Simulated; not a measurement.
A self-consistent single point of Li₂O (Fm-3m, 3 atoms in the cell) with the unnamed code.

Method of the run: PBE, PAW files (plane waves; the unnamed code).

The change in words: lattice scaled by 0.98. Reference geometry:
```
Li2O
1.0
    0.00000     2.28078     2.28078
    2.28078     0.00000     2.28078
    2.28078     2.28078     0.00000
Li O
2 1
Direct
  0.75000   0.75000   0.75000
  0.25000   0.25000   0.25000
  0.00000   0.00000   0.00000
```

Reference input (self-consistent single point, DFT, PBE, plane waves, PAW files): kpoints.mp_grid.grid = 6 6 6; hamiltonian.xc = pbe; hamiltonian.pseudopotentials = {kind: paw} (the program's default PAW files); scf.occupations.method = fermi_dirac; scf.occupations.width = 0.02 eV. This run's input differs from it in these lines:

```diff
@@ -3,5 +3,5 @@
   lattice:
-    - [0.00000000, 2.28078300, 2.28078300]
-    - [2.28078300, 0.00000000, 2.28078300]
-    - [2.28078300, 2.28078300, 0.00000000]
+    - [0.00000000, 2.23516700, 2.23516700]
+    - [2.23516700, 0.00000000, 2.23516700]
+    - [2.23516700, 2.23516700, 0.00000000]
   atoms:
```

The program printed (abridged):

```
SCF iter   1: F=—  HF=-979.869828 eV  |F-HF|=—  |Δ(HF+E_count)|=         —  Δρ=5.16e-2  dr2=4.35e-1  ethr=3.10e-3  ⟨swp⟩=5.4  Hψ=881  notcnv=0
all-band conjugate gradients solve this SCF's bands
preconditioner: auto → none
SCF iter   2: F=—  HF=-979.766111 eV  |F-HF|=—  |Δ(HF+E_count)|=   1.04e-1  Δρ=2.73e-2  dr2=1.39e-1  ethr=3.10e-3  ⟨swp⟩=2.0  Hψ=352  notcnv=0
SCF iter   3: F=—  HF=-979.800788 eV  |F-HF|=—  |Δ(HF+E_count)|=   3.47e-2  Δρ=4.77e-3  dr2=2.34e-3  ethr=1.16e-3  ⟨swp⟩=2.4  Hψ=273  notcnv=0
SCF iter   4: F=—  HF=-979.800345 eV  |F-HF|=—  |Δ(HF+E_count)|=   4.42e-4  Δρ=7.57e-4  dr2=5.95e-5  ethr=1.95e-5  ⟨swp⟩=2.4  Hψ=265  notcnv=0
SCF iter   5: F=—  HF=-979.800319 eV  |F-HF|=—  |Δ(HF+E_count)|=   2.60e-5  Δρ=1.24e-4  dr2=1.98e-6  ethr=4.96e-7  ⟨swp⟩=2.8  Hψ=233  notcnv=0
SCF iter   6: F=-979.800319 eV  HF=-979.800319 eV  |F-HF|=2.31e-9  |Δ(HF+E_count)|=   4.36e-7  Δρ=6.72e-6  dr2=5.76e-9  ethr=8.33e-10  ⟨swp⟩=5.0  Hψ=740  notcnv=0
SCF 1 converged in 6 iterations: F = -979.800319 eV  dr2 = 5.76e-9
Free energy (F): -979.800319 eV
Internal energy: -979.800319 eV  (E = F + TS)
E sigma→0 (E₀):  -979.800319 eV
Fermi energy:    6.182669 eV
--- Forces (eV/Å), atoms counted from 1 ---
  atom   1  Li     0.00000000     0.00000000    -0.00000000
   [... zero for the other atoms too ...]
--- Stress (GPa, compression-positive) ---
        9.844479       0.000000      -0.000000
        0.000000       9.844479       0.000000
       -0.000000       0.000000       9.844479
  P = ⅓ Tr σ = 9.8445 GPa (98.445 kbar)
  The stress holds the Pulay correction. Without it, at fixed plane waves, as pw.x and ABINIT print it: P = 9.5238 GPa
```

The run converged in 6 iterations. Against the reference run the free energy goes up by 19.0 meV/atom, the pressure goes from 3.56 to 9.84 GPa and the gap on the mesh goes from 5.066 to 5.182 eV.

The starting cell comes from a database of computed structures (which also holds hypothetical and non-ambient phases and stackings), without a prior relaxation at this level. Its lattice was rescaled by a random factor within 2.5 % of one. For this run, on top of that: lattice scaled by 0.98. With a pressure of about 10 GPa the cell is away from its equilibrium volume at this level. The unnamed code's pressure includes its estimate of the finite-basis (Pulay) stress.

Keys are those of the unnamed code.
